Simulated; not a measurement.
```
FeNiPt6
1.0
    3.85833     0.00000     0.00000
    0.00000     3.85833     0.00000
    0.00000     0.00000    19.76610
Fe Ni Pt
1 1 6
Direct
  0.00000   0.00000   0.64586
  0.00000   0.00000   0.45170
  0.50000   0.50000   0.64586
  0.50000   0.50000   0.45170
  0.50000   0.00000   0.35414
  0.50000   0.00000   0.54927
  0.00000   0.50000   0.35414
  0.00000   0.50000   0.54927
```
Moments meant for the start (each program seeds them in its own way; μB, in the order of the atoms Fe Ni Pt Pt Pt Pt Pt Pt): 4.0 2.0 0.0 0.0 0.0 0.0 0.0 0.0.

Computed with LDA (PW92), default PAW files made with PBE (plane waves; the unnamed code).

The set-up and first iterations of an unnamed-code log for a (001) slab of FeNiPt6 (cut from a parent of space group no. 123; 8 atoms in the cell):

```
WARN dft: RAYON_NUM_THREADS=1 ignored (pool sized by the plan → 1); use --threads N
Pseudopotentials: kind: paw
Pseudopotential: Fe, paw, valence charge 16
Pseudopotential: Ni, paw, valence charge 18
Pseudopotential: Pt, paw, valence charge 18
Crystal: 8 atoms, lattice volume = 294.252 Å³
Basis set: ecut = 420 eV, 5779 PW (Γ)
Bands: 89, of which v1, the nominal top of the filled ones, is band 71 counted from 1 (70 counted from 0)
Symmetry: 8 space group operations
Space group: P4mm (ITA 99), of the structure as read, at distance tolerance 6.7e-5 Å
Magnetic group: BNS 99.163 (UNI 823), of the structure as read, at distance tolerance 6.7e-5 Å
k-points: 15 of 81
PAW frozen core: Fe, regenerated for the run's functional, and the local potential with it
PAW frozen core: Ni, regenerated for the run's functional, and the local potential with it
PAW frozen core: Pt, regenerated for the run's functional, and the local potential with it
Initial density: superposition of atomic densities (neutral atoms: chi_scale 0, normalization atom)
Starting moments: Σ|m| = 6 μB on 2 of 8 sites
Initial wavefunctions: pseudopotential atomic-orbital guess
Eigensolver: davidson
Functional: x = slater, c = lda
SCF iter   1: F=—  HF=-83660.168294 eV  |F-HF|=—  |Δ(HF+E_count)|=         —  Δρ=6.03e-2 (↑3.93e-2 ↓6.03e-2)  dr2=1.82e1  dr2_m=3.80e0  M=4.383 μB ∫|m|=4.570 μB  β_m=0.30  ethr=3.10e-3  ⟨swp⟩=7.6  Hψ=11439  notcnv=0  defer=58
Mixer restart at iter 1: flushing history
all-band conjugate gradients solve this SCF's bands
preconditioner: auto → LDOS
spin=Collinear: LDOS preconditioning applied to the charge; magnetization (m = ρ↑ − ρ↓) channel mixes plain (no charge-response kernel on spin).
SCF iter   2: F=—  HF=-83658.191073 eV  |F-HF|=—  |Δ(HF+E_count)|=    1.98e0  Δρ=3.75e-2 (↑1.86e-2 ↓3.75e-2)  dr2=5.26e0  dr2_m=1.41e0  M=4.677 μB ∫|m|=4.875 μB  β_m=0.44  ethr=3.10e-3  ⟨swp⟩=2.0  Hψ=4473  notcnv=0  defer=282
SCF iter   3: F=—  HF=-83658.706199 eV  |F-HF|=—  |Δ(HF+E_count)|=   5.15e-1  Δρ=7.76e-3 (↑7.76e-3 ↓5.62e-3)  dr2=3.10e-1  dr2_m=6.08e-2  M=5.110 μB ∫|m|=5.300 μB  β_m=0.46  ethr=3.10e-3  ⟨swp⟩=2.1  Hψ=4009  notcnv=0  defer=291
SCF iter   4: F=—  HF=-83658.815411 eV  |F-HF|=—  |Δ(HF+E_count)|=   1.09e-1  Δρ=6.47e-3 (↑4.66e-3 ↓6.47e-3)  dr2=1.35e-1  dr2_m=6.87e-2  M=5.020 μB ∫|m|=5.210 μB  β_m=0.73  ethr=2.18e-4  ⟨swp⟩=2.2  Hψ=4402  notcnv=0  defer=277
   [... lines left out ...]
```

**Question.** How does the run end?

**Answer.** The run converged in 25 iterations. Its thresholds were met; that alone does not show that basis and mesh suffice. It ends on: free energy E − TS (on the zero of these files) -83658.9074 eV; Fermi level (on the code's own zero) 4.96 eV; pressure averaged over the cell with its vacuum -6.67 GPa; largest force (vector length) 0.941 eV/Å; size of the cell's spin moment 4.99 μB. The log goes on:

```
   [... 4 lines left out ...]
   [... lines left out ...]
iter 24 met the thresholds in force, and the SCF goes on: an eigenvalue changes by 2.45 meV, over its tolerance of 1.00 meV (output.eigenvalues, Limitations)
SCF iter  24: F=-83658.907431 eV  HF=-83658.907431 eV  |F-HF|=6.26e-10  |Δ(HF+E_count)|=  5.82e-11  Δρ=2.33e-7 (↑3.27e-8 ↓2.33e-7)  dr2=4.57e-10  dr2_m=3.03e-11  M=4.990 μB ∫|m|=5.178 μB  β_m=1.00  ethr=1.00e-12  ⟨swp⟩=1.1  Hψ=5672  notcnv=0  κ⁻¹=2.1e-6(r=7)
SCF iter  25: F=-83658.907431 eV  HF=-83658.907431 eV  |F-HF|=2.04e-10  |Δ(HF+E_count)|=  5.82e-11  Δρ=1.19e-7 (↑2.33e-8 ↓1.19e-7)  dr2=8.25e-11  dr2_m=7.70e-12  M=4.990 μB ∫|m|=5.178 μB  ethr=1.00e-12  ⟨swp⟩=1.1  Hψ=5851  notcnv=0
SCF 1 converged in 25 iterations: F = -83658.907431 eV  dr2 = 8.25e-11
an eigenvalue changed by more than its tolerance at an iteration that met the thresholds in force, so the SCF went on 7 times, its first undamped step at …
Magnetization: 4.9902 μB (73.4951 up, 68.5049 down)
Absolute magnetization: 5.1786 μB (∫|ρ↑−ρ↓|, with the PAW one-centre terms)
Spin contamination: 0.2423 ħ² per cell (⟨S²⟩ above its minimum at these occupations)
Per-site moments (μB) at R_I (Å): [(3.2449384896578937, 1.1195921153355266), (0.6595540983154963, 1.125180950167903), (0.2543950841741932, 1.1195921153355266), (0.1382211680813676, 1.125180950167903), (0.11896090956795131, 1.125180950167903), [...]
Free energy (F): -83658.907431 eV
Internal energy: -83658.840055 eV  (E = F + TS)
E sigma→0 (E₀):  -83658.873743 eV
Entropy (-TS):   -0.067375 eV (-8.422 meV/atom)
Fermi energy:    4.964655 eV
   [... lines left out ...]
  atom   7  Pt    -0.00000000     0.00000000     0.94083883
  atom   8  Pt    -0.00000000     0.00000000     0.09298452
--- Stress (GPa, compression-positive) ---
       -7.831433       0.000000      -0.000000
        0.000000      -7.831433       0.000000
       -0.000000       0.000000      -4.335840
  P = ⅓ Tr σ = -6.6662 GPa (-66.662 kbar)
  The stress holds the Pulay correction. Without it, at fixed plane waves, as pw.x and ABINIT print it: P = -6.6878 GPa
```

The starting cell comes from a database of computed structures (which also holds hypothetical and non-ambient phases and stackings), without a prior relaxation at this level. The slab is cut from that crystal, and its faces are unrelaxed. Its lattice was rescaled by up to half a per cent. Spin-orbit coupling is off. The magnetic order is the one reached from the typed start; others were not searched systematically. The two faces of this cut differ, and no dipole correction was used.

The run was DFT, LDA (PW92), plane waves, default PAW files made with PBE. Main settings of its input:

```
setting                                                               value
----------------------------  ---------------------------------------------
basis.ecutwfc                                                        420 eV
kpoints.mp_grid.grid                                                  9 9 1
hamiltonian.xc                                                          lda
hamiltonian.pseudopotentials  {kind: paw} (the program's default PAW files)
magnetization.spin_polarized                                           true
scf.occupations.method                                             gaussian
scf.occupations.width                                                0.1 eV
```

These are the values that this program gave, and no reference: magnetic slabs can end in a higher state.

Keys are those of the unnamed code.
